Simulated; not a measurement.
The structure below was relaxed with PBE (PAW; 420 eV plane waves; no SOC).

```
CELL_PARAMETERS angstrom
      2.74629     0.00000     0.00000
     -1.37314     2.37835     0.00000
      0.00000     0.00000     3.39546
ATOMIC_POSITIONS crystal
  W  0.00000 0.00000 0.00000
  O  0.33333 0.66667 0.50000
```

Question: Find the space group and the Wyckoff positions.

Answer: Space group P-6m2 (No. 187); a = b = 2.7463 Å, c = 3.3955 Å, α = β = 90.00°, γ = 120.00°

```tsv
atom	site	symmetry	x	y	z
W	1a	-6m2	0.0000	0.0000	0.0000
O	1d	-6m2	0.3333	0.6667	0.5000
```

Question: Describe the coordination.

Answer: The crystal has 2 atoms in its conventional cell. Conventional cell: a = 2.746 Å, b = 2.746 Å, c = 3.395 Å, α = 90.00°, β = 90.00°, γ = 120.00°. W is surrounded by 6 O at 2.323 Å (trigonal prismatic). O sees 6 W at 2.323 Å (trigonal prismatic). (Neighbours: up to the widest gap in distance over summed covalent radii, below 1.35, at either atom; cation-cation and far metal-metal contacts left out.)

No phonon test of stability was made. No Hubbard U is applied. The final runs are not spin-polarised. The cell was made from WC by this change: C → O; the result is a hypothetical phase, not in the database extracts checked. Next to WC, the relaxed cell of WO is markedly longer along c and shorter along a, but it keeps the parent's space group and trigonal prismatic coordination.
